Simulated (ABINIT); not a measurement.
A user runs ABINIT on Rb2AlTlH6 (Fm-3m, 10 atoms in the cell) and asks whether the run is sound. The aim is a self-consistent single point with DFT, LDA (PW92), plane waves, norm-conserving pseudopotentials (PseudoDojo nc-sr-04 LDA standard).

Cell that was meant: a = 6.1424 Å, b = 6.1424 Å, c = 6.1424 Å, α = 60.00°, β = 60.00°, γ = 60.00°.

Part of the input:

```
         4.3433650000    4.3433650000    6.1314415032
         4.3433650000    4.3433650000    2.5552884968
      Angstrom
ecut 13 Ha
occopt 1
nband 24
kptopt 1
```

Log, with long lists cut:

```
 Symmetries : space group Fm -3 m (#225); Bravais cF (face-center cubic)

 -outvars: echo values of preprocessed input variables --------
   [... lines left out ...]
     nproj     2     2     2

12 -1012 2 -1 1854                            pspcod,pspxc,lmax,lloc,mmax
     nproj     2     2     2

12 -1012 2 -1 1936                            pspcod,pspxc,lmax,lloc,mmax
     nproj     2     2     2

12 -1012 1 -1 1180                            pspcod,pspxc,lmax,lloc,mmax
     nproj     2     1     0

   4.34771545E+03                                ecore*ucvol(ha*bohr**3)

_setup2: Arith. and geom. avg. npw (full set) are    2478.808    2478.793
--- !BeginCycle
solver: {iscf: 7, nstep: 60, nline: 4, wfoptalg: 0, }
tolerances: {toldfe: 1.00E-09, }
...

     iter   Etot(hartree)      deltaE(h)  residm     vres2
 ETOT  1  -118.68354528819    -1.187E+02 4.186E-01 1.546E+03
 ETOT  2  -119.87890342376    -1.195E+00 3.298E-02 8.805E+02
 ETOT  3  -120.13819185780    -2.593E-01 4.640E-03 7.430E+01
 ETOT  4  -120.15749724654    -1.931E-02 1.088E-03 4.830E+00
 ETOT  5  -120.15924670323    -1.749E-03 7.524E-04 2.513E+00
 ETOT  6  -120.16014543947    -8.987E-04 1.551E-04 1.851E-03
 ETOT  7  -120.16014649961    -1.060E-06 1.902E-04 2.251E-04
 ETOT  8  -120.16014661336    -1.138E-07 5.460E-05 4.216E-07
 ETOT  9  -120.16014661339    -2.952E-11 6.583E-05 7.527E-07
 ETOT 10  -120.16014661364    -2.511E-10 2.155E-05 7.056E-10
 At SCF step   10, etot is converged :
  for the second time, diff in etot=  2.511E-10 < toldfe=  1.000E-09

 Cartesian components of stress tensor (hartree/bohr^3)
  sigma(1 1)=  1.97295490E-03  sigma(3 2)=  0.00000000E+00
  sigma(2 2)=  1.97295490E-03  sigma(3 1)=  0.00000000E+00
  sigma(3 3)=  1.97295490E-03  sigma(2 1)=  0.00000000E+00

 ----iterations are completed or convergence reached----

 reduced coordinates (array xred) for   10 atoms
       0.250000002185      0.250000002185      0.250000002185
       0.750000002185      0.750000002185      0.750000002185
       0.500000002185      0.500000002185      0.500000002185
       0.000000002185      0.000000002185      0.000000002185
       0.294160001285      0.705840003084      0.705840003084
   [... lines left out ...]
 Fermi (or HOMO) energy (hartree) =   0.07072   Average Vxc (hartree)=  -0.32542
total_energy        : -1.20160146613641E+02
   [... lines left out ...]
total_energy_eV     : -3.26972387417767E+03
band_energy         : -1.20517161207529E+01
...

-Cartesian components of stress tensor (GPa)         [Pressure= -5.8046E+01 GPa]
- sigma(1 1)=  5.80463275E+01  sigma(3 2)=  0.00000000E+00
- sigma(2 2)=  5.80463275E+01  sigma(3 1)=  0.00000000E+00
- sigma(3 3)=  5.80463275E+01  sigma(2 1)=  0.00000000E+00

 Calculation completed.
```

Q: Is anything amiss in this input, and did it matter?

A: The run is not sound. The fault is a basis or grid far too coarse for these potentials. Far below the cutoff that the potentials were made for, the basis cannot represent the orbitals near the nuclei, and energies, forces and above all the stress go wrong. To fix it, restore the cutoff that the potentials need and check convergence. The run converged in 10 iterations without an error; against the sound input the free energy rises by 1.59 eV/atom, the pressure goes from -2.84 to -58.05 GPa, the largest force goes from 0.070 to 0.135 eV/Å and the gap on the mesh goes from 0.748 to 0.736 eV.

The sound input it was made from differs as follows (other fixes are possible):
```diff
-ecut 13 Ha
+ecut 37 Ha
```

With that input, the run converged in 11 iterations: free energy E − TS -3285.64 eV; top of the valence band (on the code's own zero) 1.91 eV; gap on the k-point mesh 0.75 eV; pressure -2.84 GPa; largest force (vector length) 0.070 eV/Å (DFT, LDA (PW92), plane waves, norm-conserving pseudopotentials (PseudoDojo nc-sr-04 LDA standard)).

On the sound input: the starting cell comes from a database of computed structures (which also holds hypothetical and non-ambient phases and stackings), without a prior relaxation at this level. Spin-orbit coupling is off.
